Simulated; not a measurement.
Model: beta-cristobalite SiO2(100) with geminal silanols, 2x2 cell, lowest Si atoms H-capped and held; cell 10.3 x 10.3 Å; in-plane lattice constant set by hand; about 5 Å thick over the host's atoms, 20 atoms held. The numbers are results of PBE-D3(BJ) (plane waves to 420 eV, PAW), not measurements. k mesh 1 x 1 x 1. The slab states were run without spin polarisation. A thicker slab, a larger cell or a denser mesh can move such energies by a tenth of an eV or more. All energies are electronic energies at 0 K, without vibrations. Each state was relaxed from one prepared geometry.

One NH3 a cell is brought to the surface left by an earlier step (SiH2Cl2 exchanges a ligand with a surface O-H group and HCl forms), after HCl has left. Relaxed result near the molecule:

| atom | x (Å) | y (Å) | z (Å) |
|---|---|---|---|
| Si(3) | 5.153 | 5.583 | 5.704 |
| H(37) | 1.583 | 9.460 | 7.006 |
| O(40) | 0.681 | 5.183 | 7.018 |
| H(41) | 0.588 | 5.811 | 7.751 |
| O(48) | 6.389 | 5.112 | 6.712 |
| O(50) | 3.835 | 5.909 | 6.616 |
| Si(a0) | 3.520 | 6.072 | 8.211 |
| Cl(a2) | 2.183 | 7.655 | 8.510 |
| H(a3) | 4.751 | 6.473 | 8.941 |
| H(a4) | 2.873 | 4.863 | 8.765 |
| N(c0) | 3.126 | 6.140 | 11.849 |
| H(c1) | 2.700 | 6.885 | 11.297 |
| H(c2) | 4.130 | 6.167 | 11.667 |
| H(c3) | 2.777 | 5.254 | 11.482 |

Question: What is the adsorption energy in this geometry against the free NH3 and the slab before, and how much of it is dispersion?

Answer: -0.08 eV (negative: bound); the D3 term gives -0.07 eV of it. Its closest contacts to the rest of the cell: H(c3)...H(a4) 2.75 Å, H(c2)...H(a3) 2.81 Å, H(c1)...Cl(a2) 2.94 Å. This is a weak local minimum: the H atoms of NH3 face the surface and its lone pair points away. NH3 that accepts a hydrogen bond from a surface silanol should bind more strongly, so this value isn't the strongest adsorption on this surface.

The cristobalite slab is an idealised model of a hydroxylated silica surface, not a relaxed bulk phase.
